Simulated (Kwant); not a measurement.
Model system: In0.53Ga0.47As/InP stack with 2 barriers. One parabolic valley. Leads of mass 0.041 mₑ with the band edge at 0; grid 0.1 nm; bias 0.075 V, dropping linearly over the stack.

```csv
layer,thickness (nm),band offset (eV),mass (mₑ)
1,2.1,0.25,0.08
2,11,0,0.041
3,2.7,0.25,0.08
```

The device is made up for the run: typed textbook-type constants, with dimensions and the other settings drawn at random.

Kwant, one-band effective-mass tight-binding model in one dimension, coherent, no space charge.

Sweep values stay those of the base run.

The height of the first barrier was swept, all else fixed.

```csv
height of the first barrier (eV),transmission at E = 0.1873 eV,transmission at E = 0.09352 eV,transmission at E = 0.2812 eV,mean transmission over the sweep
0.15,0.100,0.61,0.83,0.31
0.2,0.076,0.40,0.74,0.29
0.25,0.058,0.23,0.59,0.26
0.3,0.045,0.13,0.43,0.24
```

From the first row to the last the transmission at E = 0.1873 eV goes from 0.100 to 0.045. From the first row to the last the transmission at E = 0.09352 eV goes from 0.61 to 0.13.
